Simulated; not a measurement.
Bader charge (e) of the atoms of the slab's upper half, from the top down, for a constructed model of the (110) surface of bcc V, a pseudomorphic layer of Ge in the host's stacking (bottom of the slab: a bare face, its two planes held).

Level of theory: PBE (plane waves to 420 eV, PAW).

Slab: 7 atoms, 13.0 Å thick at the start; k 15x15x1, smearing 0.1 eV, dipole-corrected; 2 atoms held, the rest relaxed; held to the start's symmetry, so lower structures may exist; no spin, no spin-orbit, no U. It is one candidate, not shown to be the stable structure of the face.

```tsv
atom	depth (Å)	Bader charge (e)
Ge7	0.00	-0.25
V6	2.23	0.20
V5	4.33	0.05
V4	6.45	-0.01
```
